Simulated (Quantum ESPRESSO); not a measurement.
Input and output of a self-consistent single point for square Sb layers, made by taking every second layer out of simple cubic Sb (1 atom in the cell) (Quantum ESPRESSO).

Method: LDA (PZ), PSlibrary ultrasoft (LDA) pseudopotentials (plane waves; Quantum ESPRESSO 7.5).

The change in words: cell doubled along z (1 x 1 x 2), one of its two Sb atoms taken out, which leaves flat square layers 6.15 Å apart, nothing relaxed; K_POINTS: automatic 11 11 11 0 0 0 → automatic 11 11 6 0 0 0. Reference geometry (simple cubic Sb, not the rhombohedral ground state):
```
CELL_PARAMETERS angstrom
      3.07409     0.00000     0.00000
      0.00000     3.07409     0.00000
      0.00000     0.00000     3.07409
ATOMIC_POSITIONS crystal
  Sb 0.00000 0.00000 0.00000
```

Reference input (self-consistent single point, DFT, LDA (PZ), plane waves, PSlibrary ultrasoft (LDA) pseudopotentials): ecutwfc = 30 Ry; ecutrho = 180 Ry; occupations = smearing; smearing = gauss; degauss = 0.0073499 Ry; potentials = {Sb: Sb.pz-n-rrkjus_psl.1.0.0.UPF}; K_POINTS = automatic 11 11 11 0 0 0; conv_thr = 1e-10 Ry; mixing_beta = 0.4. This run's input differs from it in these lines:

```diff
@@ -9,4 +9,5 @@
 &SYSTEM
-  ibrav = 1
+  ibrav = 6
   celldm(1) = 5.80918818
+  celldm(3) = 2.0000000000
   nat = 1
@@ -26,5 +27,5 @@
 ATOMIC_POSITIONS {angstrom}
-Sb    0.00000000    0.00000000    0.00000000
+Sb    0.00000000    0.00000000   -3.07409000
 K_POINTS {automatic}
-11 11 11  0 0 0
+11 11 6  0 0 0
```

The program printed (abridged):

```
     Self-consistent Calculation

     iteration #  1     ecut=    30.00 Ry     beta= 0.40

     Threshold (ethr) on eigenvalues was too large:
     Diagonalizing with lowered threshold

     total energy              =     -19.95407016 Ry
     estimated scf accuracy    <       0.00297129 Ry

     iteration #  2     ecut=    30.00 Ry     beta= 0.40

     total energy              =     -19.95382038 Ry
     estimated scf accuracy    <       0.00083772 Ry

     iteration #  3     ecut=    30.00 Ry     beta= 0.40

     total energy              =     -19.95390073 Ry
     estimated scf accuracy    <       0.00001219 Ry

   [... 3 blocks of this kind left out ...]

     iteration #  7     ecut=    30.00 Ry     beta= 0.40

     total energy              =     -19.95390956 Ry
     estimated scf accuracy    <          1.1E-09 Ry

     iteration #  8     ecut=    30.00 Ry     beta= 0.40
     End of self-consistent calculation

     the Fermi energy is     0.5806 ev

!    total energy              =     -19.95390956 Ry
     estimated scf accuracy    <          3.0E-11 Ry
     smearing contrib. (-TS)   =      -0.00035837 Ry
     internal energy E=F+TS    =     -19.95355119 Ry

     convergence has been achieved in   8 iterations

     Forces acting on atoms (cartesian axes, Ry/au):

     atom    1 type  1   force =     0.00000000    0.00000000    0.00000000

     Total force =     0.000000     Total SCF correction =     0.000000

          total   stress  (Ry/bohr**3)                   (kbar)     P=      -39.25
  -0.00038900   0.00000000   0.00000000          -57.22        0.00        0.00
   0.00000000  -0.00038900   0.00000000            0.00      -57.22        0.00
   0.00000000   0.00000000  -0.00002235            0.00        0.00       -3.29

   JOB DONE.
```

The run converged in 8 iterations. Against the reference run the free energy rises by 721 meV/atom. This is the cost of pulling the crystal apart into unrelaxed layers, not the formation energy of an isolated vacancy.

The starting cell comes from a database of computed structures (which also holds hypothetical and non-ambient phases and stackings), without a prior relaxation at this level. Its lattice was rescaled by up to half a per cent.
